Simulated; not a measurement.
Cell and atoms of amorphous Zr20O41Sr:

```
SrZr20O41
1.0
    9.80590     0.56495     0.13653
    0.56495     8.94760     0.57115
    0.13653     0.57115     9.24998
Zr O Sr
20 41 1
Direct
  0.51160   0.81295   0.77189
  0.39337   0.45530   0.86340
  0.86067   0.81451   0.68049
  0.12938   0.53984   0.62457
  0.59795   0.85247   0.41804
  0.15120   0.78263   0.92094
  0.76870   0.82285   0.06864
  0.33367   0.83333   0.17077
  0.97802   0.18513   0.75773
  0.64519   0.13030   0.83043
  0.00495   0.77863   0.31451
  0.21418   0.91482   0.55533
  0.93354   0.41317   0.33876
  0.77488   0.14941   0.45416
  0.25810   0.46568   0.19581
  0.48560   0.18206   0.16773
  0.09079   0.12878   0.15482
  0.60172   0.54244   0.22002
  0.70744   0.48698   0.63595
  0.41768   0.23205   0.54854
  0.58784   0.09616   0.39882
  0.43050   0.97933   0.26120
  0.73734   0.35237   0.28593
  0.80695   0.90481   0.43807
  0.09613   0.97013   0.74534
  0.38943   0.77918   0.95305
  0.11110   0.51450   0.41069
  0.32956   0.41162   0.65243
  0.40357   0.32340   0.33995
  0.04169   0.77795   0.54247
  0.92358   0.92097   0.15200
  0.19216   0.96276   0.03300
  0.15076   0.69849   0.15614
  0.77722   0.30261   0.81715
  0.67511   0.75962   0.62986
  0.63866   0.58547   0.44083
  0.69064   0.88135   0.85879
  0.27842   0.22504   0.13602
  0.65578   0.05933   0.05791
  0.38962   0.62291   0.26605
  0.71050   0.60647   0.03975
  0.95840   0.16074   0.33740
  0.17360   0.91769   0.32761
  0.46937   0.43166   0.08847
  0.94820   0.75251   0.89741
  0.49664   0.04501   0.71090
  0.61295   0.78139   0.21597
  0.24694   0.12678   0.54016
  0.47205   0.24050   0.91037
  0.05978   0.37786   0.17184
  0.08357   0.35833   0.75068
  0.54568   0.56547   0.77409
  0.42172   0.83865   0.55816
  0.88125   0.32717   0.54603
  0.22020   0.53030   0.96835
  0.98663   0.18268   0.97351
  0.82503   0.05584   0.67283
  0.89530   0.57993   0.67701
  0.23270   0.69718   0.72445
  0.61644   0.28725   0.60106
  0.87581   0.63546   0.25690
  0.91714   0.46648   0.95304
```

Methods: PBE, scalar-relativistic without spin-orbit coupling; r2SCAN, scalar-relativistic without spin-orbit coupling; HSE06, scalar-relativistic without spin-orbit coupling. Neutral PBE cell, which sets geometry, pressure and energy: sampling: a 2×2×2 Γ-centred mesh; Fermi-Dirac width 0.02 eV; no spin polarisation. Exact exchange is cut at the faces of this 9 Å cell, which leaves hybrid gaps a finite-size error.

A CHGNet melt-quench gave the starting glass, which DFT then relaxed. O atoms were pushed apart during the dynamics, to hinder bonds among them. The hot cell started wider than the set density and was brought back towards it in steps. It is the lowest in DFT energy of 2 quenches. It is a model cell: composition and starting density were chosen by hand, and all elements were melted together. No dispersion term was used. Cooling ran many orders faster than in experiment, which tends to leave more defects and strain. Values belong to this one cell and scatter from quench to quench. The volume was held where the preparation left it and the shape relaxed.

Problem. Give the pressure and the spacing of the highest filled and lowest empty levels.

Solution. 
| Property | Result |
|---|---|
| Pressure on a 2×2×2 Γ-centred mesh | -1.17 GPa |
| Largest force and stress component on that mesh (the relaxation ran on the zone centre alone) | 0.11 eV/Å and 1.2 GPa |
| Gap on a 2×2×2 Γ-centred mesh (PBE) | 3.53 eV |
| Gap at the zone centre (PBE) | 3.61 eV |
| Gap at the zone centre (r2SCAN) | 4.05 eV |
| Gap at the zone centre (HSE06) | 5.12 eV |
| Distance between the nearest levels spread over more than a fifth of the atoms or a third of the atoms of their main element (six at least) (PBE, zone centre) | 3.61 eV |

Problem. At PBE and the zone centre, how localised are the states just below and above the Fermi level (participation number: the atoms over which a state spreads)?

Solution. The highest filled state is spread over 13.1 atoms' worth, largest on O22, with weights by element (charge in smoothed Voronoi cells) O 0.95, Zr 0.05, Sr 0.00. The lowest empty state is spread over 13.0 atoms' worth, largest on Zr1, with weights by element (charge in smoothed Voronoi cells) Zr 0.64, O 0.36, Sr 0.00.

Cut-offs for bonds: Zr-Zr 3.41 Å, Zr-O 2.80 Å, Zr-Sr 3.80 Å, O-O 1.58 Å, O-Sr 3.13 Å, Sr-Sr 4.18 Å. Two cations that share two anions don't count as bonded, nor two that share one unless they lie closer than Zr-Zr 3.32 Å, Zr-Sr 3.69 Å, Sr-Sr 4.07 Å.

Added carriers, by PBE, scalar-relativistic without spin-orbit coupling on the zone centre alone. Charged cells keep the cell fixed and stand in a uniform background, with no image correction, at a width of 0.01 eV; where the count is odd the moment is locked at 1 μB, unless the neutral cell bore moments. Each starts from the undistorted neutral geometry alone. PBE's self-interaction favours spread-out carriers, so it can miss traps that a hybrid finds.

Problem. What happens at PBE when the cell takes an extra electron and the atoms relax?

Solution. Relaxation lowers the charged cell by 0.40 eV. The largest moves are Zr1 0.15 Å, O53 0.12 Å, O25 0.10 Å, O26 0.10 Å. The level that holds the added charge spreads over 8.7 atoms' worth, most on Zr1 (weight 0.24): a partly localised carrier. No bond crosses its cut-off with a change of over 0.15 Å (metal-metal contacts aside). Made neutral again at that geometry, the cell lies +0.59 eV from the neutral start.

Problem. What happens at PBE when the cell takes a hole and the atoms relax?

Solution. Relaxation lowers the charged cell by 0.18 eV. The largest moves are O38 0.15 Å, O22 0.13 Å, Zr16 0.12 Å, O47 0.12 Å. The level that was emptied spreads over 4.8 atoms' worth, most on O22 (weight 0.36): a localised (trapped) carrier, which neighbours of that atom can share. No bond crosses its cut-off with a change of over 0.15 Å (metal-metal contacts aside). Made neutral again at that geometry, the cell lies +0.62 eV from the neutral start.
